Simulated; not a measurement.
**Sn4Au: element substitutions**

The parent structure is Sn4Au (space group Ccce, No. 68).

Space group Ccce, origin choice 1 (No. 68); a = 6.5225 Å, b = 11.7601 Å, c = 6.4897 Å, α = β = γ = 90.00°

```json
[
 {"atom": "Sn", "site": "16i", "symmetry": "1", "x": "0.3367", "y": "0.1307", "z": "0.1670"},
 {"atom": "Au", "site": "4a", "symmetry": "222", "x": "0.0000", "y": "0.0000", "z": "0.0000"}
]
```
(The calculation used a cell of 10 atoms; values per cell refer to that cell.)

Each row replaces one element on all its sites; cell and atoms are relaxed.

Level of theory: PBEsol (PAW, no SOC).

Candidates:
(a) Sn → Te
(b) Sn → Sb
(c) Au → I

Before the change:

- Volume per atom = 24.89 Å³

Question: Order them by volume per atom, highest first.

Answer: (c) Au → I (31.36 Å³), (a) Sn → Te (28.25 Å³), (b) Sn → Sb (26.06 Å³)

Swap products start from the parent's structure and symmetry; they can be hypothetical, and stability was not tested.
